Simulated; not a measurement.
# BaS: energy against strain

BaS (rock salt, Fm-3m, 33.212 Å³/atom at rest, cube axes along x, y and z) under a strain ε along a cube axis (axis z), the other axes held. PBE in a plane-wave DFT program (PAW, default set), 420 eV, 9×9×9 Γ-centred mesh, Fermi-Dirac smearing 0.05 eV; ions are relaxed within the symmetry of each cell.

Here s stands for strain and y for E less E0.

| strain (%) | E less E0 (meV/atom) |
|---|---|
| -1.50 | 2.21 |
| -1.00 | 0.96 |
| -0.50 | 0.23 |
| 0.00 | 0.00 |
| 0.50 | 0.24 |
| 1.00 | 0.91 |
| 1.50 | 1.98 |
| 3.00 | ? |

Fit y against s with a parabola, and predict the withheld value at s = 3.00.

Least squares gives y = 0.002 - 0.0557·s + 0.9305·s². Residuals (row less fit): 0.031, -0.028, -0.032, -0.002, 0.033, 0.033, -0.032; standard error 0.039 (degrees of freedom: 4). Twice the quadratic coefficient over the volume, 2 × 0.9305 meV × 10⁴ × 0.1602 / 33.212 Å³, is the elastic constant C11 = 90 ± 1.6 GPa. At the withheld row, y = 0.002 - 0.0557 × 3.0 + 0.9305 × 3.0² = 8.209 meV/atom. The calculation gives 7.38 meV/atom, 0.829 meV/atom below the prediction (11.2 % of the range of y in the table). The row lies outside the fitted rows, so this is an extrapolation. From the scatter of the fitted rows alone, a prediction at this place has a standard error of 0.149 meV/atom, so the miss is 5.6 times that.

One order more, fitted to all 13 runs of the series, follows each within 0.01, so the miss is the next term of a smooth law. Rows are the converged runs of the series near zero and its far end; series whose fitted rows scatter by over a few per cent of the range, as at a crossing or softening among them, aren't shown in this form. Most that stay on the fit to the last digits aren't either.
